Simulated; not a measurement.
Start from BaTiO$_{3}$ (space group P4mm, No. 99; a = 3.9722 Å, c = 4.1130 Å). Axes: x, y, z lie along a, b, c of the conventional cell.

Level of theory: r2SCAN (PAW, no spin-orbit coupling).

Before the change:

| Quantity | Result |
|---|---|
| Band gap | 2.23 eV |
| Pressure | 0.00 GPa |
| Smallest direct gap | 2.70 eV |
| Shortest interatomic distance | 1.821 Å |

It is then changed as follows: a pure shear with ε_yz = ε_zy = 0.0157, atoms relaxed at fixed cell.

### Question
Predict the new energy relative to the base, band gap, pressure, smallest direct gap and shortest interatomic distance.

### Answer
The energy increases by 3.0 meV/atom; the band gap rises by 0.22 eV (2.23 eV → 2.45 eV); the pressure (mean of the normal stresses, compression positive) goes from zero to 0.80 GPa; the smallest direct gap grows by 0.225 eV to 2.93 eV; the shortest interatomic distance rises by 0.005 Å (1.821 Å → 1.826 Å).

The cells carry an imposed strain or load. No phonon test of stability was made. All final runs are without spin polarisation.
